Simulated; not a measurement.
Gap of zinc blende MgSe, (001) cell, strained to CdS (MgSe held in this type, which need not be the stable form; held in plane at the lattice of CdS), on one geometry relaxed at PBE.

Values marked by level come from r2SCAN (plane waves to 500 eV, PAW); HSE06 (plane waves to 420 eV, PAW). Geometries and values that name no level are of the first. Spin–orbit coupling is left out. Its k-point mesh 7×7×5, Fermi–Dirac width 0.01 eV. HSE06 ran on meshes of its own (5×5×3); its edges and gaps are taken over the mesh and over extra points off it, mostly where PBE has its edges.

```csv
level,gap (eV)
r2SCAN,…
HSE06,3.51
```

Question: Some entries are withheld; supply them.

Answer: 
- r2SCAN, gap (eV): 3.23
